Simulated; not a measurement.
For SiF₄ (I-43m, No. 217, 5 atoms in the cell; start mp-1818), PBE-D3(BJ) (PAW) gives:

| Item | Result |
|---|---|
| lattice constant a | 5.528 Å |
| cohesive energy | 5.04 eV/atom |

**Question.** What does r²SCAN+rVV10 (plane waves, PAW) give for the same quantities?

**Answer.** 
- lattice constant a: 5.240 Å (falls by 5.2 %)
- cohesive energy: 5.07 eV/atom (grows by 0.03 eV/atom)

Changes are worked out from the printed values.

Unless a cell is named, each level is at its own relaxed cell (PBE-D3(BJ) 16.89, r²SCAN+rVV10 14.39 Å³/atom).

Caveats: the relaxation could not lower the start's symmetry, so the cell can be a saddle point above a distorted one (PBE-D3(BJ), r²SCAN+rVV10). The program's density-functional and Hartree–Fock values are scalar-relativistic unless marked +SOC, with PAW data made under PBE.

A start named mp-… is a Materials Project structure, which need not be a measured phase.
